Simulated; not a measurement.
Cubic perovskite TlCdF3, treated with PBEsol+SOC (PAW).

Numerical settings: plane-wave cutoff 520 eV, 8×8×8 k mesh, Fermi–Dirac smearing 0.01 eV, PAW data made under PBE.

Results at a series of volumes:

| V (Å³/atom) | E − E_lowest (meV/atom) | P (GPa) |
|---|---|---|
| 15.980 | 14.52 | 4.85 |
| 16.320 | 6.19 | 3.04 |
| 16.660 | 1.48 | 1.43 |
| 17.000 | 0.00 | 0.00 |
| 17.340 | 1.37 | -1.27 |
| 17.680 | 5.28 | -2.39 |
| 18.020 | 11.43 | -3.39 |

**Question.** Estimate the bulk modulus from the pressures at 16.660 and 17.340 Å³/atom, and compare it with a fit to all energies.

**Answer.** B = −V dP/dV. Between V = 16.660 and 17.340 Å³/atom, dP/dV = (-1.27 − (1.43))/(17.340 − 16.660) = -3.97 GPa per Å³/atom; at the midpoint 17.000 Å³/atom this gives B ≈ 67.5 GPa. The third-order Birch–Murnaghan fit gives V0 = 17.000 Å³/atom, B0 = 67.2 GPa, B′ = 5.0, which lies within 1 % of that estimate.

Computed values are for the static lattice.
